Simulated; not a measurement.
Base system: SnSe in the GeS type structure (space group Pnma, No. 62; a = 11.230 Å, b = 4.112 Å, c = 4.237 Å).

The change: every Se is replaced by O; the structure is relaxed again.

Levels (PAW): PBEsol-D3(BJ) (420 eV, scalar-relativistic without spin-orbit coupling); PBEsol+SOC (420 eV, noncollinear with spin-orbit coupling).

The geometry is relaxed with PBEsol-D3(BJ).

| Item | Result |
|---|---|
| PBEsol-D3(BJ) electron mass | 0.43 mₑ along a, 0.15 mₑ along b, 0.60 mₑ along c (off the special points) |
| PBEsol-D3(BJ) valence-band top at Γ | 0.00, -1.82, -2.24 eV |
| PBEsol-D3(BJ) lowest conduction level above the VBM at special points | Z 1.91 eV; T 1.98 eV; U 2.01 eV; Y 2.05 eV |
| PBEsol-D3(BJ) gap character | indirect, Γ → Y–Γ (25 % along) |

**Question.** What does PBEsol+SOC give at this geometry for the electron mass, valence-band top at Γ, lowest conduction level above the VBM at special points and gap character?

**Answer.** The electron mass changes from 0.43 mₑ along a, 0.15 mₑ along b, 0.60 mₑ along c (off the special points) to 0.44 mₑ along a, 0.15 mₑ along b, 0.61 mₑ along c (off the special points); the valence-band top at Γ (three highest Kramers pairs, from the VBM) goes from 0.00, -1.82, -2.24 eV to 0.00, -1.82, -2.25 eV; the lowest conduction level above the VBM at special points changes from Z 1.91 eV; T 1.98 eV; U 2.01 eV; Y 2.05 eV to Z 1.90 eV; T 1.97 eV; U 2.00 eV; Y 2.04 eV; the gap character stays indirect, Γ → Y–Γ (25 % along).

Single points use the geometry relaxed with PBEsol-D3(BJ). Differences between runs with and without spin-orbit coupling are approximate. Masses are band curvatures over ±0.01 Å⁻¹ around the edge. No phonon test of stability was made. As relaxed here, SnO is a hypothetical phase, not in the database extracts checked. SnO changed shape or symmetry markedly on relaxing and may have left the parent's structure type. The program warned that a D3 coordination switch lies within reach, so dispersion energies are less smooth here.
